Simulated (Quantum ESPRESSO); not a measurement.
Output of a Quantum ESPRESSO run (abridged):

```
     Message from routine setup:
     using ibrav=0 with symmetry is DISCOURAGED, use correct ibrav instead
     G-vector sticks info
     --------------------
     sticks:   dense  smooth     PW     G-vecs:    dense   smooth      PW
     Sum        5839    5839   1585               232939   232939   33139

     bravais-lattice index     =            0
     lattice parameter (alat)  =      15.7581  a.u.
     unit-cell volume          =    2200.1113 (a.u.)^3
     number of atoms/cell      =           22
     number of atomic types    =            3
     number of electrons       =       182.00
     number of Kohn-Sham states=          109
     kinetic-energy cutoff     =      85.0000  Ry
     charge density cutoff     =     340.0000  Ry
     scf convergence threshold =      1.0E-10
     mixing beta               =       0.7000
     number of iterations used =            8  plain     mixing
     Exchange-correlation= SLA  PW   NOGX NOGC
                           (   1   4   0   0   0   0   0)

     crystal axes: (cart. coord. in units of alat)
               a(1) = (   1.000000   0.000000   0.000000 )
               a(2) = (  -0.500000   0.866025   0.000000 )
               a(3) = (   0.000000   0.000000   0.649235 )

     reciprocal axes: (cart. coord. in units 2 pi/alat)
               b(1) = (  1.000000  0.577350 -0.000000 )
               b(2) = ( -0.000000  1.154701  0.000000 )
               b(3) = (  0.000000 -0.000000  1.540274 )

     ./Si.upf
     Pseudo is Norm-conserving + core correction, Zval =  4.0
     Using radial grid of 1510 points,  6 beta functions with:

     ./Bi.upf
     Pseudo is Norm-conserving + core correction, Zval = 15.0
     Using radial grid of 1456 points,  8 beta functions with:

     ./O.upf
     Pseudo is Norm-conserving + core correction, Zval =  6.0
     Using radial grid of  926 points,  5 beta functions with:

     atomic species   valence    mass     pseudopotential
   [... lines left out ...]
        20        O      tau(  20) = (   0.3566650   0.4057762   0.2920779  )
        21        O      tau(  21) = (  -0.0000000   0.5773503   0.3346092  )
        22        O      tau(  22) = (   0.5000000   0.2886752   0.0099917  )

     number of k points=     9  Methfessel-Paxton smearing, width (Ry)=  0.0147
                       cart. coord. in units 2pi/alat
        k(    1) = (   0.0000000   0.0000000   0.0000000), wk =   0.0555556
        k(    2) = (   0.0000000   0.0000000   0.3850686), wk =   0.1111111
        k(    3) = (   0.0000000   0.0000000  -0.7701371), wk =   0.0555556
        k(    4) = (  -0.0000000   0.3849002   0.0000000), wk =   0.3333333
        k(    5) = (  -0.0000000   0.3849002   0.3850686), wk =   0.6666667
        k(    6) = (  -0.0000000   0.3849002  -0.7701371), wk =   0.3333333
        k(    7) = (   0.3333333   0.5773503   0.0000000), wk =   0.1111111
        k(    8) = (   0.3333333   0.5773503   0.3850686), wk =   0.2222222
        k(    9) = (   0.3333333   0.5773503  -0.7701371), wk =   0.1111111

     Dense  grid:   232939 G-vectors     FFT dimensions: (  96,  96,  64)

     Initial potential from superposition of free atoms

     starting charge     181.9948, renormalised to     182.0000
     Self-consistent Calculation

     iteration #  1     ecut=    85.00 Ry     beta= 0.70
     Davidson diagonalization with overlap
     ethr =  1.00E-02,  avg # of iterations =  2.0

     total energy              =   -1456.31868340 Ry
     estimated scf accuracy    <       6.48433053 Ry

     iteration #  2     ecut=    85.00 Ry     beta= 0.70
     Davidson diagonalization with overlap
     ethr =  3.56E-03,  avg # of iterations =  3.0

     total energy              =   -1457.24389690 Ry
     estimated scf accuracy    <      12.11113697 Ry

     iteration #  3     ecut=    85.00 Ry     beta= 0.70
     Davidson diagonalization with overlap
     ethr =  3.56E-03,  avg # of iterations =  2.1

     total energy              =   -1459.44178313 Ry
     estimated scf accuracy    <       0.97391294 Ry

   [... 9 blocks of this kind left out ...]

     iteration # 13     ecut=    85.00 Ry     beta= 0.70
     Davidson diagonalization with overlap
     ethr =  6.37E-12,  avg # of iterations =  2.1

     total energy              =   -1459.58784697 Ry
     estimated scf accuracy    <          4.7E-10 Ry

     iteration # 14     ecut=    85.00 Ry     beta= 0.70
     Davidson diagonalization with overlap
     ethr =  2.58E-13,  avg # of iterations =  4.0
     End of self-consistent calculation

          k = 0.0000 0.0000 0.0000 ( 29101 PWs)   bands (ev):

   -14.2223 -14.2034 -14.2034 -14.1407 -14.1407 -14.0919 -14.0499 -14.0217
   -14.0217 -14.0191 -14.0191 -14.0141 -14.0081 -14.0046 -14.0046 -13.9936
   -13.9886 -13.9886 -13.9712 -13.9712 -13.9664 -13.9655 -13.9655 -13.9651
   -13.9464 -13.9464 -13.9374 -13.9374 -13.9372 -13.9359 -10.7032 -10.1905
    -9.2563  -9.2563  -9.2521  -9.1669  -9.1669  -9.0356  -8.8649  -8.5204
    -8.5204  -8.0615  -7.9709  -7.9709  -2.0122  -1.7895  -1.7895  -1.4363
    -1.4363  -0.7158   1.6180   2.6164   2.8802   2.9826   2.9826   3.0683
     3.1928   3.1928   3.8057   3.8475   3.8475   4.5314   4.5314   4.6983
     4.7557   4.8115   4.8115   4.8983   4.8983   5.3292   5.3292   5.3443
     5.4337   5.4337   5.5270   5.9230   6.0696   6.0696   6.3110   6.3526
     6.3526   6.6036   6.8219   7.0341   7.0341   7.0387   7.0900   7.0900
     7.3816   7.3816   7.5423   7.5423  11.0528  11.4347  11.7626  11.7626
    12.4803  12.4803  13.0624  13.0624  13.1236  13.2958  13.3884  13.3884
    13.5980  13.9679  14.0104  14.0104  14.2627

          k = 0.0000 0.0000 0.3851 ( 29136 PWs)   bands (ev):

   -14.2027 -14.1962 -14.1761 -14.1459 -14.1410 -14.0940 -14.0472 -14.0416
   -14.0298 -14.0228 -14.0211 -14.0200 -14.0085 -14.0024 -13.9961 -13.9945
   -13.9912 -13.9868 -13.9741 -13.9701 -13.9701 -13.9631 -13.9627 -13.9612
   -13.9510 -13.9456 -13.9453 -13.9440 -13.9419 -13.9322 -10.5964 -10.2104
    -9.2547  -9.2208  -9.1831  -9.1249  -9.0982  -9.0523  -8.9229  -8.5195
    -8.4576  -8.2613  -8.1068  -8.0529  -1.9563  -1.7723  -1.7183  -1.6709
    -1.4887  -0.8519   1.7340   2.3276   3.0668   3.0757   3.1622   3.1746
     3.1779   3.2469   3.8179   4.0615   4.1496   4.4458   4.5532   4.6277
     4.6369   4.7632   4.8597   4.9132   5.0758   5.2786   5.3121   5.4017
     5.5176   5.5547   5.6052   5.6799   6.1302   6.1982   6.2158   6.5923
     6.6066   6.7073   6.7244   6.9454   6.9551   7.0327   7.0884   7.1311
     7.4071   7.4366   7.4544   7.5693  11.1448  11.3899  11.4063  11.6641
   [... lines left out ...]
     the Fermi energy is     7.5408 ev
!    total energy              =   -1459.58784697 Ry
   [... lines left out ...]
     atom   10 type  3   force =     0.00838574   -0.00294762   -0.01532368
     atom   11 type  3   force =     0.00674558    0.00578845   -0.01532368
     atom   12 type  3   force =    -0.00164015    0.00873607   -0.01532368
     atom   13 type  3   force =    -0.00838574    0.00294762   -0.01532368
     atom   14 type  3   force =    -0.00674558   -0.00578845   -0.01532368
     atom   15 type  3   force =     0.02277367    0.01622562   -0.01595145
     atom   16 type  3   force =    -0.00266496    0.02783538   -0.01595145
     atom   17 type  3   force =    -0.02543863    0.01160977   -0.01595145
     atom   18 type  3   force =    -0.02277367   -0.01622562   -0.01595145
     atom   19 type  3   force =     0.00266496   -0.02783538   -0.01595145
     atom   20 type  3   force =     0.02543863   -0.01160977   -0.01595145
     atom   21 type  3   force =     0.00000000    0.00000000    0.03501385
     atom   22 type  3   force =    -0.00000000   -0.00000000    0.03501385

     Total force =     0.124775     Total SCF correction =     0.000034

          total   stress  (Ry/bohr**3)                   (kbar)     P=     -131.19
  -0.00087341   0.00000000   0.00000000         -128.48        0.00        0.00
   0.00000000  -0.00087341  -0.00000000            0.00     -128.48       -0.00
  -0.00000000   0.00000000  -0.00092865           -0.00        0.00     -136.61

   JOB DONE.
```

### Question
Write an input that gives this output.

### Answer
Other spellings and defaults could give the same log, and not every line can be read from it. The input that was run (DFT, LDA (PW92), plane waves, PseudoDojo standard norm-conserving (LDA) pseudopotentials):

```fortran
&control
    calculation = 'scf'
    prefix = 'sibi3o7'
    outdir = './work'
    pseudo_dir = './'
    tprnfor = .true.
    tstress = .true.
/
&system
    ibrav = 0
    nat = 22
    ntyp = 3
    ecutwfc = 85
    occupations = 'smearing'
    smearing = 'methfessel-paxton'
    degauss = 0.0147
/
&electrons
    conv_thr = 1e-10
    mixing_beta = 0.7
/
ATOMIC_SPECIES
Si    28.0850  Si.upf
Bi   208.9804  Bi.upf
O     15.9990  O.upf
ATOMIC_POSITIONS bohr
Si   -0.0000003149    9.0979468921    8.4323595602
Si    7.8790529733    4.5489737188    3.3170022768
Bi   -3.2358487572   12.3317665131    3.0076254684
Bi    3.4605588091    3.3635565755    8.1229827517
Bi   -1.1826460369    4.6787101278    3.0076254684
Bi   11.1149014156    1.3151540978    8.1229827517
Bi    4.4184938492   10.2833640353    3.0076254684
Bi    9.0616986953    8.9682104831    8.1229827517
O    -4.6782670205   12.5226868787    6.9171907329
O     2.5740077908    2.2098458995    1.8018334495
O    -0.6267787920    3.3340790861    6.9171907329
O    12.5573196788    1.1242337322    1.8018334495
O     5.3050448676   11.4370747114    6.9171907329
O     8.5058314504   10.3128415248    1.8018334495
O    -2.7274133109    8.0645110102    9.7179511527
O     7.4103282022    1.6702468367    4.6025938693
O     2.2586879099    7.2526558919    9.7179511527
O    10.6064659693    5.5824096007    4.6025938693
O     0.4687244561   11.9766737741    9.7179511527
O     5.6203647485    6.3942647190    4.6025938693
O    -0.0000003149    9.0979468921    5.2728079806
O     7.8790529733    4.5489737188    0.1574506972
K_POINTS automatic
3 3 4  0 0 0
CELL_PARAMETERS angstrom
   8.3388307206     0.0000002887     0.0000000000
  -4.1694156103     7.2216390976     0.0000000000
   0.0000000000     0.0000000000     5.4138610000
```

The starting cell comes from a database of computed structures (which also holds hypothetical and non-ambient phases and stackings), without a prior relaxation at this level. Its lattice was rescaled by a random factor within 2.5 % of one. With a pressure of about -13 GPa the cell is away from its equilibrium volume at this level. The run gives no clean gap (levels at the Fermi energy touch, overlap or are partly filled at this smearing), which alone does not show that the compound is a metal.
